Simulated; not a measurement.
ZnSiP2, pressure series

Take ZnSiP₂ in the chalcopyrite structure (space group I-42d, No. 122) as the base.

```cif
data_P8Si4Zn4
_chemical_formula_sum 'Zn4 Si4 P8'
_space_group_name_H-M_alt 'I-42d'
_space_group_IT_number 122
_space_group_name_Hall 'I -4 2bw'
_cell_length_a 5.41869
_cell_length_b 5.41869
_cell_length_c 10.53944
_cell_angle_alpha 90.000
_cell_angle_beta 90.000
_cell_angle_gamma 90.000
loop_
_atom_site_label
_atom_site_type_symbol
_atom_site_symmetry_multiplicity
_atom_site_Wyckoff_symbol
_atom_site_fract_x
_atom_site_fract_y
_atom_site_fract_z
_atom_site_occupancy
Zn1 Zn 4 a 0.00000 0.00000 0.00000 1
Si1 Si 4 b 0.00000 0.00000 0.50000 1
P1 P 8 d 0.25000 0.23270 0.37500 1
```
(The calculation used a cell of 8 atoms; values per cell refer to that cell.)

Cell and atoms are relaxed at each pressure.

Calculations: PBE (PAW; 420 eV plane waves; no SOC).

| pressure (GPa) | volume per atom (Å³/atom) |
|---|---|
| -1 | 19.576 |
| 0 | 19.341 |
| 3 | 18.711 |
| 7 | 18.018 |
| 15 | ? |
| 30 | 15.530 |
| 50 | 14.263 |

Task: Fit the third-order Birch–Murnaghan form P(V) = (3B₀/2)[(V₀/V)^(7/3) − (V₀/V)^(5/3)]·[1 + (3/4)(B₀′ − 4)((V₀/V)^(2/3) − 1)] (squares taken in P) to the rows shown and predict the withheld row.

Result: Least squares on the printed values gives V₀ = 19.338 Å³/atom, B₀ = 85.4 GPa, B₀′ = 4.3; this predicts 16.941 Å³/atom, and the run gives 16.940 Å³/atom, in agreement.

Load acts through the strain it causes; cell and atoms are relaxed under it. No phonon test of stability was made. Competing high-pressure phases were not computed.
